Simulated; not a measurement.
**MgZn2, response to strain**

Take MgZn2 (space group P6_3/mmc, No. 194; a = 5.135 Å, c = 8.338 Å) as the base. Axes: x lies along a and z along c of the hexagonal cell.

Strains are applied to the cell and any free atomic positions relax; under biaxial strain the out-of-plane vector relaxes too; under stress the whole cell relaxes.

Method: PBEsol/PAW, spin-orbit coupling left out.

Notes on the quantities. pressure: mean of the normal stresses, compression positive.

| case | volume per atom | pressure |
|---|---|---|
| base | 15.87 Å³ | 0.0 GPa |
| biaxial strain −1.76 %, plane normal [001], relaxed out of plane | 15.44 Å³ | 2.2 GPa |
| biaxial strain −0.50 %, plane normal [001], relaxed out of plane | ? | ? |
| isotropic strain −2.20 % | 14.84 Å³ | 5.8 GPa |
| uniaxial stress, 3 GPa tension along z | 16.10 Å³ | – |

Some entries are withheld; estimate them.


- biaxial strain −0.50 %, plane normal [001], relaxed out of plane, volume per atom: 15.74 Å³
- biaxial strain −0.50 %, plane normal [001], relaxed out of plane, pressure: 0.6 GPa

Without a gap, meshes like the base's 9×9×5 leave anisotropic stresses uncertain by several tenths of a GPa, and small strain energies with them. Stability under load was not tested beyond the relaxation.
